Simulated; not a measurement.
```
CELL_PARAMETERS angstrom
      5.46809    -0.00117    -0.14774
      8.19656    13.66985    -0.52860
     -1.02474     0.03394    28.46970
ATOMIC_POSITIONS crystal
  Si 0.17518 0.96674 0.01769
  Si 0.15673 0.20525 0.04475
  Si 0.31482 0.39750 0.03366
  Si 0.56440 0.57818 0.02350
  Si 0.79854 0.83641 0.04285
  Si 0.28464 0.07645 0.98189
  Si 0.08758 0.32350 0.98589
  Si 0.55315 0.44301 0.98320
  Si 0.54190 0.82490 0.97320
  Si 0.82481 0.93615 0.98281
  Si 0.46280 0.01763 0.13880
  Si 0.66641 0.20898 0.13658
  Si 0.86341 0.40979 0.13218
  Si 0.06402 0.61535 0.12832
  Si 0.28161 0.81051 0.13235
  Si 0.58454 0.10025 0.08926
  Si 0.73663 0.30761 0.08653
  Si 0.94517 0.50728 0.08296
  Si 0.21731 0.70153 0.08005
  Si 0.40362 0.90668 0.09074
  Si 0.00003 0.01383 0.23138
  Si 0.19489 0.21781 0.23192
  Si 0.39053 0.41821 0.22829
  Si 0.59119 0.61657 0.22722
  Si 0.79657 0.81759 0.23011
  Si 0.07536 0.11702 0.18573
  Si 0.27640 0.31448 0.18204
  Si 0.47199 0.51611 0.17846
  Si 0.68990 0.71467 0.18073
  Si 0.88860 0.91291 0.18167
  Si 0.52451 0.01976 0.32950
  Si 0.72739 0.21814 0.32423
  Si 0.91784 0.42371 0.32548
  Si 0.10528 0.62364 0.32357
  Si 0.32512 0.81852 0.32691
  Si 0.60967 0.11517 0.27889
  Si 0.80311 0.32141 0.27787
  Si 0.00217 0.51971 0.27571
  Si 0.20930 0.71903 0.27694
  Si 0.41065 0.91836 0.27991
  Si 0.05885 0.01780 0.42206
  Si 0.22773 0.23619 0.42108
  Si 0.43202 0.43408 0.41682
  Si 0.61506 0.63084 0.42371
  Si 0.86613 0.81501 0.42699
  Si 0.12645 0.12540 0.37590
  Si 0.34545 0.32297 0.37108
  Si 0.51946 0.53164 0.37048
  Si 0.73436 0.72170 0.37578
  Si 0.94066 0.91530 0.37643
  Si 0.72016 0.93014 0.53912
  Si 0.68009 0.09732 0.54602
  Si 0.87220 0.38532 0.54638
  Si 0.17493 0.60202 0.52682
  Si 0.41375 0.81167 0.53191
  Si 0.64086 0.11669 0.46337
  Si 0.86890 0.38447 0.46226
  Si 0.02759 0.51799 0.46467
  Si 0.25601 0.71276 0.48186
  Si 0.46800 0.90720 0.47361
  Mo 0.70001 0.33562 0.61117
  Mo 0.09333 0.43880 0.60969
  Mo 0.88903 0.64012 0.60118
  Mo 0.48967 0.53366 0.60137
  Mo 0.68747 0.83631 0.60379
  Mo 0.29690 0.73350 0.60124
  Mo 0.08238 0.93825 0.60078
  Mo 0.89513 0.14226 0.61146
  Mo 0.47975 0.04362 0.60951
  Mo 0.29253 0.23904 0.60502
  Mo 0.11906 0.19352 0.68418
  Mo 0.50535 0.29223 0.68433
  Mo 0.31017 0.49471 0.68161
  Mo 0.90961 0.39391 0.68274
  Mo 0.10622 0.69060 0.67747
  Mo 0.70472 0.59268 0.67990
  Mo 0.50443 0.78894 0.67895
  Mo 0.31510 0.98795 0.68144
  Mo 0.91425 0.88993 0.67964
  Mo 0.71819 0.09106 0.68336
  Mo 0.53549 0.04226 0.75794
  Mo 0.93465 0.14392 0.75897
  Mo 0.72837 0.34706 0.75948
  Mo 0.32986 0.24628 0.75886
  Mo 0.52689 0.54676 0.75728
  Mo 0.12637 0.44854 0.75911
  Mo 0.92810 0.64600 0.75747
  Mo 0.73756 0.84219 0.75705
  Mo 0.33030 0.74438 0.75687
  Mo 0.13491 0.94297 0.75711
  Mo 0.96048 0.89860 0.83410
  Mo 0.35709 0.99606 0.83503
  Mo 0.15410 0.19821 0.83417
  Mo 0.75612 0.09746 0.83429
  Mo 0.94398 0.40325 0.83626
  Mo 0.54769 0.30024 0.83469
  Mo 0.35071 0.49812 0.83669
  Mo 0.15247 0.69501 0.83462
  Mo 0.74283 0.59888 0.83573
  Mo 0.54329 0.79788 0.83343
  Mo 0.36924 0.75056 0.91091
  Mo 0.78618 0.85029 0.90768
  Mo 0.56917 0.05185 0.90957
  Mo 0.16729 0.95525 0.91291
  Mo 0.36253 0.25215 0.90832
  Mo 0.96801 0.15307 0.90750
  Mo 0.77550 0.34910 0.90960
  Mo 0.57211 0.55832 0.91896
  Mo 0.17257 0.45319 0.91297
  Mo 0.97337 0.65504 0.90623
  La 0.43769 0.33060 0.51138
  La 0.12635 0.13747 0.50738
  La 0.68901 0.17096 0.00502
  La 0.97559 0.62829 0.00422
```

The first 60 atoms are the substrate (Si), the rest the film (Mo) and the added La.

These are PBE (plane waves to 420 eV, PAW) values and carry that method's errors. Spin–orbit coupling is left out; the runs are not spin-polarised; PBE gaps are too small against experiment. Its k-point mesh 6×2×1, Fermi–Dirac width 0.05 eV.

**Question.** Describe the bonding at the interfaces and give the barriers.

**Answer.** A periodic stack without vacuum, bcc Mo (1 1 0) on silicon (0 0 1), 2 La added to 5 surface sites at each interface (film strained to the substrate, started from cuts of the bulks and a machine-learned relaxation): substrate slab Si60, film Mo50La4, surface cells [[0, -1], [5, 1]] and [[3, 1], [8, 6]], film strained by +1.2 and +4.6 %, outermost planes Si/Si and Mo/Mo as cut.
```
Quantity                                                                                     Result
--------------------------------------------------------------------------------  -----------------
interface area                                                                              74.8 Å²
period                                                                                      28.43 Å
gaps from outermost Si to outermost La (< 0: La sunken)                           -1.11 and -0.90 Å
La–Si contacts across the interfaces within 1.22 times the sum of covalent radii    41, mean 3.19 Å
Mo–Si contacts across the interfaces within 1.22 times the sum of covalent radii    35, mean 2.70 Å
hole barrier (PBE)                                                                          0.52 eV
electron barrier (PBE)                                                                      0.09 eV
```
